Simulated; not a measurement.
**A computed series for ZnS: thickness series**

Consider ZnS in the zinc blende structure (space group F-43m, No. 216; a = 5.4434 Å). Axes: x, y, z lie along the cube axes.

Free-standing slabs (2 atom(s) a layer) normal to [110] with 15 Å of vacuum; in-plane cell held at bulk.

Calculations: PBE/PAW, without spin-orbit coupling.

Notes on the quantities. excess energy per area of both faces: slab less bulk energy over the cell's area: twice a surface energy.

| change | band gap | thickness between the outermost nuclei | gap character | excess energy per area of both faces |
|---|---|---|---|---|
| base | 2.02 eV | – | – | – |
| 1 layer | 2.35 eV | – | [?] | – |
| 2 layers | [?] | 2.20 Å | direct at Γ | 0.63 J/m² |
| 3 layers | 2.43 eV | 4.08 Å | direct at Γ | [?] |
| 4 layers | 2.42 eV | 6.06 Å | direct at Γ | [?] |
| 5 layers | 2.34 eV | 7.95 Å | direct at Γ | 0.84 J/m² |
| 6 layers | 2.30 eV | 9.89 Å | direct at Γ | 0.83 J/m² |
| 7 layers | 2.26 eV | 11.80 Å | direct at Γ | 0.83 J/m² |

Task: Some entries are withheld; estimate them.

Result: 
- 1 layer, gap character: indirect, U → Γ
- 2 layers, band gap: 2.82 eV
- 3 layers, excess energy per area of both faces: 0.90 J/m²
- 4 layers, excess energy per area of both faces: 0.82 J/m²

Slab and bulk use different k-meshes, which limits the precision of the excess energy. Atoms were relaxed from the bulk cut; the single layer started flat and symmetry kept it flat, so it could not buckle, and its gap belongs to that flat structure. No phonon test of stability was made. k-point labels follow each cell's own Brillouin zone.
